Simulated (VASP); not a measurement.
# PbSe: stress against strain

PbSe (rock salt, Fm-3m, 28.371 Å³/atom and stress up to 0.09 GPa in the relaxed cell, cube axes along x, y and z) under an equal strain ε along x and y, with z held. PBEsol in VASP (plane waves, PAW), 480 eV, 10×10×10 Γ-centred mesh, Gaussian smearing 0.05 eV; ions are relaxed, or left where forces stay under 0.02 eV/Å, within the symmetry of each cell. Stress is positive for a compressed cell.

Here s stands for strain and y for stress xx.

```csv
strain (%),stress xx (GPa)
-1.50,2.58
-1.00,1.70
-0.50,0.87
0.00,0.09
0.50,-0.64
1.00,-1.32
1.50,-1.95
3.00,?
```

### Question
Fit y against s with a straight line, and predict the withheld value at s = 3.00.

### Answer
Means: s 0, y 0.190. About the means, the sum of products is -10.570 and the sum of squares of s is 7.0000; the slope is their ratio. Least squares gives y = 0.190 - 1.5100·s. Residuals (row less fit): 0.125, 0.000, -0.075, -0.100, -0.075, 0.000, 0.125; standard error 0.102 (degrees of freedom: 5). The slope gives the elastic constants C11 + C12 = 151 ± 4 GPa (± standard error of the fit, which holds the terms cut off). At the withheld row, y = 0.190 - 1.5100 × 3.0 = -4.340 GPa. The calculation gives -3.60 GPa, 0.740 GPa above the prediction (12.0 % of the range of y in the table). The row lies outside the fitted rows, so this is an extrapolation. From the scatter of the fitted rows alone, a prediction at this place has a standard error of 0.160 GPa, so the miss is 4.6 times that.

A polynomial of degree 2 through the 12 other runs of the series gives -3.57 there, so most of the miss is curvature that the fit leaves out. Spin-orbit coupling is left out, which can shift these values for the heavy elements here. Rows are the converged runs of the series near zero and its far end, less any whose ions stayed unrelaxed beside relaxed ones; series whose fitted rows scatter by over a few per cent of the range, as at a crossing or softening among them, aren't shown in this form. Most that stay on the fit to the last digits aren't either.
